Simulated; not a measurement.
The reference is Zn in the hcp (Mg type) structure (space group P6_3/mmc, No. 194; a = 2.613 Å, c = 4.781 Å; relaxed with 0.1 eV smearing). Axes: x lies along a and z along c of the hexagonal cell.

Level of theory: Kohn–Sham DFT with the PBEsol functional, run with PAW and 420 eV plane waves, scalar-relativistic without spin-orbit coupling.

Base values:

* **Pressure**: 0.0 GPa
* **Shortest interatomic distance**: 2.613 Å

One thing is altered: biaxial strain −0.50 %, plane normal [001], relaxed out of plane (Cartesian); in-plane vectors clamped, the third vector and the atoms free.

Question: What happens to the pressure, out-of-plane strain and shortest interatomic distance?

Answer: The pressure (mean of the normal stresses, compression positive) goes from zero to 0.6 GPa; the out-of-plane strain is +0.71 %; the shortest interatomic distance decreases by 0.013 Å, from 2.613 Å to 2.600 Å.

The k-mesh was 25×25×13 for the reference and 25×25×12 for the strained cell. The cell shape of zinc is very sensitive to mesh and smearing: a 20×20×10 mesh with 0.05 eV smearing relaxes the unstrained crystal to a = 2.636 Å and c = 4.657 Å, a larger shift than the response to this strain. The out-of-plane strain and the pressure are therefore rough.

Whether these cells are dynamically stable was not tested.
